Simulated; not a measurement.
## Effect of tensor shear ε_xz = −2.23 % on CaF2

Start from CaF2 in the fluorite structure (space group Fm-3m, No. 225; a = 5.421 Å). Axes: x, y, z lie along the cube axes.

Perturbation: a pure shear with ε_xz = ε_zx = -0.0223, atoms relaxed at fixed cell.

The values are results of PBEsol (plane waves to 420 eV, PAW, no SOC), not measurements. k-mesh 11×11×11 (Γ-centred); smearing 0.05 eV (Fermi–Dirac).

```csv
quantity,base,changed,shift
shortest interatomic distance,2.347 Å,2.322 Å,-0.025 Å
energy relative to the base (free energy F),0 meV/atom,+2.7 meV/atom,+2.7 meV/atom
band gap (an upper bound: an edge found on the path is not a true extremum; the base alone),7.25 eV,7.25 eV,0.00 eV
"stress (xx, yy, zz, yz, xz, xy; compression positive)",–,"(0.11, 0.12, 0.11, 0.00, 1.47, 0.00) GPa",–
```

Final structure:

```yaml
crystal:
  lattice:
    - [-0.06044, 2.71026, 2.71026]
    - [2.64982, 0.00000, 2.64982]
    - [2.71026, 2.71026, -0.06044]
  atoms:
    - { symbol: Ca, position: [0.00000, 0.00000, 0.00000] }
    - { symbol: F, position: [0.25294, 0.24706, 0.25294] }
    - { symbol: F, position: [0.74706, 0.75294, 0.74706] }
```

The cells carry an imposed strain or load. No phonon test of stability was made.

The program is an electronic-structure code.
